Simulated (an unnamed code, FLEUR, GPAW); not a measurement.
**One structure in several programs: Ti₂InC (P6_3/mmc, 8 atoms in the cell)**

Self-consistent single point.

```
CELL_PARAMETERS angstrom
      3.10423     0.00000     0.00000
     -1.55212     2.68835     0.00000
      0.00000     0.00000    13.98921
ATOMIC_POSITIONS crystal
  Ti 0.66667 0.33333 0.57876
  Ti 0.33333 0.66667 0.42124
  Ti 0.33333 0.66667 0.07876
  Ti 0.66667 0.33333 0.92124
  In 0.66667 0.33333 0.25000
  In 0.33333 0.66667 0.75000
  C  0.00000 0.00000 0.50000
  C  0.00000 0.00000 0.00000
```

Shared settings, as the unnamed code writes them: kpoints.mp_grid.grid = 4 4 1; scf.occupations.method = gaussian; scf.occupations.width = 0.1 eV. Potentials and cutoffs stand in the table.

```tsv
code	model	largest force (eV/Å)	cutoff
FLEUR	LDA (Vosko-Wilk-Nusair), all-electron FLAPW (FLEUR), scalar-relativistic valence	0.297	Kmax 4.5 1/bohr
unnamed code	LDA (PW92), PAW files made with PBE	0.292	420 eV
GPAW	LDA (Perdew-Wang 92), GPAW PAW datasets LDA (gpaw-data 1.0.1)	0.219	900 eV
```

On the unnamed code's run: spin polarisation is off.

The spread over the programs that give each value: largest force within 0.078 eV/Å.

FLEUR treats all electrons, but the usual bases taken here (sphere radii, linearisation, local orbitals, empty states) were not tested for convergence, so the values are no reference for the others. 

The 4 4 1 mesh is too coarse for these forces. On the denser 8 8 2 mesh the largest force is 0.212 eV/Å in the unnamed code and 0.141 eV/Å in GPAW, so the mesh alone shifts each value by about as much as the programs differ. The unnamed code's pressure on that mesh is -3.69 GPa without the Pulay correction and -3.60 GPa with it.

The starting cell comes from a database of computed structures (which also holds hypothetical and non-ambient phases and stackings), without a prior relaxation at this level. Its lattice was rescaled by a random factor within 2.5 % of one.

Left out of this page: Elk (not drawn, or without a comparable value).

Keys are those of the unnamed code.
